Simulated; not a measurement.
## Ga2O3, response to strain

The parent structure is Ga₂O₃ in the corundum structure (space group R-3c, No. 167; a = 4.9845 Å, c = 13.4410 Å (hexagonal axes)). Axes: x lies along a and z along c of the hexagonal cell.

Strains are applied to the cell. Under shear the atomic positions relax; under isotropic strain the atoms keep the fractional coordinates of the base. Under stress the whole cell and the atoms relax.

Method: r2SCAN, spin-orbit coupling left out, earlier PAW set.

Notes on the quantities. energy relative to the base: free energy F.

```tsv
case	band gap	smallest direct gap	energy relative to the base
base	3.57 eV	3.82 eV	0 meV/atom
isotropic strain −1.21 %	3.98 eV	4.26 eV	+9.7 meV/atom
isotropic strain −0.42 %	3.71 eV	3.97 eV	+1.1 meV/atom
tensor shear ε_xy = +0.74 %	3.57 eV	3.79 eV	+0.7 meV/atom
uniaxial stress, 2 GPa tension along x	3.52 eV	3.77 eV	+0.4 meV/atom
tensor shear ε_yz = +2.61 %	3.54 eV	3.78 eV	+7.2 meV/atom
uniaxial stress, 2 GPa tension along z	3.53 eV	3.78 eV	+0.4 meV/atom
uniaxial stress, 2 GPa compression along z	3.59 eV	3.86 eV	+0.4 meV/atom
```

Gaps are Kohn–Sham eigenvalue differences; semilocal functionals usually give less than the measured gap. Stability under load was not tested beyond the relaxation.
